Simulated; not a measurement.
Base system: LaWN3 (space group R-3c, No. 167; a = 5.633 Å, c = 13.617 Å (hexagonal axes); a cell from a computed database: the nonpolar parent structure, with W held at the centre of its octahedron by symmetry, not the polar R3c phase known for LaWN3).

Method: PBEsol (PAW, no spin-orbit coupling).

Before the change:

```
Quantity               Value
-------------------  -------
Lattice parameter a  5.633 Å
```

Now apply this change: cell and atoms relaxed at a pressure of 1.5 GPa.

Question: What does the calculation give for the lattice parameter a after the change?

Answer: The lattice parameter a decreases by 0.0098 Å (5.633 Å → 5.624 Å).

Load acts through the strain it causes; cell and atoms are relaxed under it. Whether these cells are dynamically stable was not tested. The final runs are not spin-polarised.
